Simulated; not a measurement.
A 144-atom cell of Ti on the B site in TiB2 (P6/mmm), charge 0, off equilibrium (a step of a relaxation). Computed with PBE, PAW (plane waves to 420 eV). 4×4×4 Γ-centred k-points, no spin polarisation. The relaxation began from host sites. No random moves were made, so the site's symmetry is held.

```
144
Lattice="12.128 0.000 0.000 -6.064 10.503 0.000 0.000 0.000 9.673" Properties=species:S:1:pos:R:3 pbc="T T T"
Ti     0.000    -0.080    -0.019
Ti     0.000     1.750     1.612
B      1.630     0.809     1.612
Ti     0.000    -0.080     3.244
B      0.000     1.750     4.805
B      1.523     0.871     4.838
Ti     0.000     0.009     6.448
B      0.000     1.750     8.092
B      1.523     0.871     8.059
Ti    -1.585     2.666    -0.019
B     -1.547     4.420     1.612
B      0.000     3.633     1.612
Ti    -1.585     2.666     3.244
B     -1.516     4.387     4.849
B      0.000     3.510     4.838
Ti    -1.508     2.621     6.448
B     -1.516     4.387     8.048
B      0.000     3.510     8.059
Ti    -3.036     5.260    -0.002
B     -3.035     7.000     1.612
B     -1.520     6.153     1.612
Ti    -3.036     5.260     3.226
B     -3.032     7.002     4.840
B     -1.516     6.134     4.843
Ti    -3.037     5.256     6.448
B     -3.032     7.002     8.057
B     -1.516     6.134     8.053
Ti    -4.543     7.870    -0.002
B     -4.526     9.579     1.612
B     -3.011     8.736     1.612
Ti    -4.543     7.870     3.226
B     -4.539     9.622     4.849
B     -3.026     8.749     4.843
Ti    -4.547     7.870     6.448
B     -4.539     9.622     8.048
B     -3.026     8.749     8.053
Ti     3.064    -0.018    -0.008
B      3.086     1.756     1.612
B      4.573     0.865     1.612
Ti     3.064    -0.018     3.232
B      3.042     1.746     4.849
B      4.554     0.872     4.843
Ti     3.035    -0.002     6.448
B      3.042     1.746     8.048
B      4.554     0.872     8.053
Ti     1.585     2.666    -0.019
B      1.547     4.420     1.612
B      3.053     3.513     1.612
Ti     1.585     2.666     3.244
B      1.516     4.387     4.849
B      3.033     3.502     4.844
Ti     1.508     2.621     6.448
B      1.516     4.387     8.048
B      3.033     3.502     8.053
Ti     0.000     5.288    -0.008
B      0.000     7.013     1.612
B      1.520     6.153     1.612
Ti     0.000     5.288     3.232
B      0.000     7.007     4.843
B      1.516     6.134     4.843
Ti     0.000     5.255     6.448
B      0.000     7.007     8.054
B      1.516     6.134     8.053
Ti    -1.513     7.879    -0.005
B     -1.506     9.622     1.612
B      0.000     8.753     1.612
Ti    -1.513     7.879     3.229
B     -1.512     9.626     4.843
B      0.000     8.753     4.841
Ti    -1.514     7.879     6.448
B     -1.512     9.626     8.054
B      0.000     8.753     8.056
Ti     6.064    -0.003    -0.005
B      6.064     1.754     1.612
B      7.555     0.865     1.612
Ti     6.064    -0.003     3.229
B      6.064     1.751     4.840
B      7.574     0.872     4.843
Ti     6.064    -0.003     6.448
B      6.064     1.751     8.057
B      7.574     0.872     8.053
Ti     4.557     2.625    -0.002
B      4.558     4.382     1.612
B      6.064     3.502     1.612
Ti     4.557     2.625     3.226
B      4.549     4.377     4.836
B      6.064     3.501     4.838
Ti     4.554     2.628     6.448
B      4.549     4.377     8.061
B      6.064     3.501     8.059
Ti     3.036     5.260    -0.002
B      3.035     7.000     1.612
B      4.549     6.127     1.612
Ti     3.036     5.260     3.226
B      3.032     7.002     4.840
B      4.548     6.127     4.838
Ti     3.037     5.256     6.448
B      3.032     7.002     8.057
B      4.548     6.127     8.059
Ti     1.513     7.879    -0.005
B      1.506     9.622     1.612
B      3.011     8.736     1.612
Ti     1.513     7.879     3.229
B      1.512     9.626     4.843
B      3.026     8.749     4.843
Ti     1.514     7.879     6.448
B      1.512     9.626     8.054
B      3.026     8.749     8.053
Ti     9.064    -0.018    -0.008
B      9.042     1.756     1.612
B     10.498     0.809     1.612
Ti     9.064    -0.018     3.232
B      9.086     1.746     4.849
B     10.605     0.871     4.838
Ti     9.093    -0.002     6.448
B      9.086     1.746     8.048
B     10.605     0.871     8.059
Ti     7.571     2.625    -0.002
B      7.570     4.382     1.612
B      9.075     3.513     1.612
Ti     7.571     2.625     3.226
B      7.579     4.377     4.836
B      9.095     3.502     4.844
Ti     7.573     2.628     6.448
B      7.579     4.377     8.061
B      9.095     3.502     8.053
Ti     6.064     5.252    -0.004
B      6.064     6.991     1.612
B      7.579     6.127     1.612
Ti     6.064     5.252     3.228
B      6.064     7.001     4.836
B      7.580     6.127     4.838
Ti     6.064     5.252     6.448
B      6.064     7.001     8.061
B      7.580     6.127     8.059
Ti     4.543     7.870    -0.002
B      4.526     9.579     1.612
B      6.064     8.728     1.612
Ti     4.543     7.870     3.226
B      4.539     9.622     4.849
B      6.064     8.752     4.844
Ti     4.547     7.870     6.448
B      4.539     9.622     8.048
B      6.064     8.752     8.053
```

Q: Which atoms (counted from 1) feel the largest forces, and how much energy is released by the end of this relaxation?

A: 
```csv
atom,Fx,Fy,Fz,size (eV/Å)
B3,3.48,-2.01,0.00,4.02
B111,-3.48,-2.01,0.00,4.02
B12,0.00,4.02,0.00,4.02
```
Relaxation lowers the energy by 0.80 eV.
